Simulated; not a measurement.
# Al4C3 (R-3m, No. 166)

All values below come from PBE-D3(BJ) (PAW).

Numerical settings: plane-wave cutoff 500 eV, scalar-relativistic PAW data made under PBE.

Cell: relaxed at this level.

| Item | Value |
|---|---|
| volume per atom | 11.38 Å³/atom |
| lattice constant a | 3.328 Å |
| c axis length | 24.905 Å |

The computed numbers hold no vibrational or temperature effects.

The result took about 2.3 core-minutes (a rough figure).
